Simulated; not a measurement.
**Input and output of a self-consistent single point for LiMg (Amm2, 6 atoms in the cell) (unnamed code)**

Level of theory: LDA (PW92), PAW files made with PBE (plane waves; the unnamed code).

Input:

Unnamed-code input:
```yaml
# LiMg
crystal:
  lattice:
    - [4.89958000, 0.00000000, 0.00000000]
    - [0.00000000, 1.70042500, 7.34607000]
    - [0.00000000, -1.70042500, 7.34607000]
  atoms:
    - { symbol: Li, position: [0.00000000, 0.30594000, 0.30594000] }
    - { symbol: Li, position: [0.50000000, 0.47486000, 0.47486000] }
    - { symbol: Li, position: [0.50000000, 0.13544000, 0.13544000] }
    - { symbol: Mg, position: [0.00000000, 0.96800000, 0.96800000] }
    - { symbol: Mg, position: [0.00000000, 0.64382000, 0.64382000] }
    - { symbol: Mg, position: [0.50000000, 0.80526000, 0.80526000] }
basis:
  ecutwfc: 420.0 eV
kpoints:
  mp_grid: { grid: [5, 7, 7] }
hamiltonian:
  xc: lda
  pseudopotentials: { paw: { folder: ./paw }, kind: paw }
scf:
  occupations: { method: gaussian, width: 0.2 eV }
output:
  forces: true
  eigenvalues: true
  stress: true
```

Output, abridged:

```
WARN dft: RAYON_NUM_THREADS=1 ignored (pool sized by the plan → 1); use --threads N
basis.fft_grid_basis auto: the FFT boxes are laid along the combinations [[1, 0, 0], [0, 1, -1], [0, 0, 1]] of the cell's own vectors, 4.900, 3.401 and 7.540 Å …
Pseudopotentials: kind: paw
Pseudopotential: Li, paw, valence charge 3
Pseudopotential: Mg, paw, valence charge 10
Crystal: 6 atoms, lattice volume = 122.406 Å³
Basis set: ecut = 420 eV, 2373 PW (Γ), FFT grids on a1, a2−a3, a3
Bands: 26, of which v1, the nominal top of the filled ones, is band 20 counted from 1 (19 counted from 0)
Symmetry: 4 space group operations
Space group: Amm2 (ITA 38), of the structure as read, at distance tolerance 5.0e-5 Å
k-points: 48 of 245 (time reversal used)
PAW frozen core: Mg, regenerated for the run's functional, and the local potential with it
Initial density: superposition of atomic densities (chi_scale 0.1, normalization cell, long waves kept (reshape's long-wave potential 0.00 eV rms))
Initial wavefunctions: pseudopotential atomic-orbital guess
Eigensolver: davidson
Functional: x = slater, c = lda
SCF iter   1: F=—  HF=-6310.550102 eV  |F-HF|=—  |Δ(HF+E_count)|=         —  Δρ=1.67e-2  dr2=8.40e-1  ethr=3.10e-3  ⟨swp⟩=6.7  Hψ=5711  notcnv=0
all-band conjugate gradients solve this SCF's bands
preconditioner: auto → Kerker (q_TF=auto, 2.255 Å⁻¹)
SCF iter   2: F=—  HF=-6310.349863 eV  |F-HF|=—  |Δ(HF+E_count)|=   2.00e-1  Δρ=1.09e-2  dr2=4.15e-1  ethr=2.15e-3  ⟨swp⟩=2.0  Hψ=1830  notcnv=0  defer=48
SCF iter   3: F=—  HF=-6310.172892 eV  |F-HF|=—  |Δ(HF+E_count)|=   1.77e-1  Δρ=2.42e-3  dr2=1.99e-2  ethr=1.06e-3  ⟨swp⟩=2.1  Hψ=1695  notcnv=0  defer=48
SCF iter   4: F=—  HF=-6310.164420 eV  |F-HF|=—  |Δ(HF+E_count)|=   8.47e-3  Δρ=5.68e-4  dr2=4.68e-4  ethr=5.11e-5  ⟨swp⟩=2.2  Hψ=1520  notcnv=0  defer=48
SCF iter   5: F=—  HF=-6310.164453 eV  |F-HF|=—  |Δ(HF+E_count)|=   3.27e-5  Δρ=1.67e-4  dr2=6.03e-5  ethr=1.20e-6  ⟨swp⟩=2.9  Hψ=2138  notcnv=0  defer=48
SCF iter   6: F=—  HF=-6310.164442 eV  |F-HF|=—  |Δ(HF+E_count)|=   1.06e-5  Δρ=2.54e-5  dr2=1.76e-6  ethr=1.55e-7  ⟨swp⟩=2.1  Hψ=1988  notcnv=0  defer=60
SCF iter   7: F=-6310.164442 eV  HF=-6310.164442 eV  |F-HF|=4.32e-8  |Δ(HF+E_count)|=   5.91e-7  Δρ=4.88e-6  dr2=8.14e-8  ethr=2.56e-10  ⟨swp⟩=8.8  Hψ=7066  notcnv=0
SCF 1 converged in 7 iterations: F = -6310.164442 eV  dr2 = 8.14e-8
SCF converged after 7 iterations
Free energy (F): -6310.164442 eV
Harris-Foulkes:  -6310.164442 eV  (|F-HF|=4.32e-8)
Internal energy: -6310.117577 eV  (E = F + TS)
E sigma→0 (E₀):  -6310.141009 eV
Entropy (-TS):   -0.046865 eV (-7.811 meV/atom)
Fermi energy:    3.511749 eV
--- Per-component energies (eV) ---
  E_band       = -1374.104873
  E_kinetic    = 255.899864
  E_local      = -5892.252230  (includes V_loc(G=0)·N_el)
  E_nonlocal   = 530.219813
  E_hartree    = 2023.990971
  E_xc         = -101.951417
  E_vxc        = -132.509244  (∫ρ·V_xc dr)
  E_paw        = -905.155939  (= ΣΔE_a)
  E_vpaw       = -183.446529  (= ΣTr[D̂ρ^β])
  E_aug_tail   = 0.000426  (compensation charges beyond the density's cutoff)
  E_ewald      = -2221.320503
  E_core_change = 0.451438  (= ΣΔE_core)
  E_smearing   = -0.046865  (= −TS)
  E_closure    = 0.000000  (closes the sum)
  Σ components = -6310.164442   (vs F -6310.164442, Δ=0.00e0)
--- Forces (eV/Å), atoms counted from 1 ---
  atom   1  Li    -0.00000000     0.00000000    -0.00197363
  atom   2  Li     0.00000000     0.00000000    -0.01856657
  atom   3  Li     0.00000000    -0.00000000     0.02313851
  atom   4  Mg    -0.00000000    -0.00000000     0.04060544
  atom   5  Mg     0.00000000     0.00000000    -0.04497789
  atom   6  Mg     0.00000000    -0.00000000     0.00177330
  max |Σ_I F_I| component: 8.47e-7 eV/Å
--- Stress (GPa, compression-positive) ---
       -1.592523       0.000000       0.000000
        0.000000      -1.999657      -0.000000
        0.000000      -0.000000      -1.530591
  P = ⅓ Tr σ = -1.7076 GPa (-17.076 kbar)
  The stress holds the Pulay correction. Without it, at fixed plane waves, as pw.x and ABINIT print it: P = -1.7126 GPa
--- Band table (eV; the first three rows and the last of 48) ---
  k-point 0: bands = ["-71.7383", "-71.7086", "-71.7069", "-41.8359", "-41.8240", "-41.7993", "-39.1646", "-39.1624", "-39.1622", "-39.1410", "-39.1349", "-39.1340", "-39.1329", "-39.1283", "-39.1249", "-2.0974", "0.3417", "0.3530", "2.8448", [...]
  k-point 1: bands = ["-71.7382", "-71.7085", "-71.7069", "-41.8350", "-41.8242", "-41.7989", "-39.1644", "-39.1639", "-39.1621", "-39.1407", "-39.1358", "-39.1347", "-39.1328", "-39.1294", "-39.1249", "-1.8473", "0.2528", "0.9421", "3.1076", [...]
  k-point 2: bands = ["-71.7381", "-71.7081", "-71.7069", "-41.8325", "-41.8250", "-41.7980", "-39.1673", "-39.1641", "-39.1618", "-39.1409", "-39.1396", "-39.1342", "-39.1328", "-39.1309", "-39.1257", "-1.1068", "0.6449", "2.0249", "3.8958", [...]
  k-point 47: bands = ["-71.7382", "-71.7085", "-71.7069", "-41.8350", "-41.8242", "-41.7989", "-39.1644", "-39.1639", "-39.1622", "-39.1407", "-39.1358", "-39.1346", "-39.1328", "-39.1294", "-39.1249", "-0.6909", "-0.4033", "0.7578", "1.4340", [...]
```

The run converged in 7 iterations.

The starting cell comes from a database of computed structures (which also holds hypothetical and non-ambient phases and stackings), without a prior relaxation at this level. The unnamed code's pressure includes its estimate of the finite-basis (Pulay) stress.
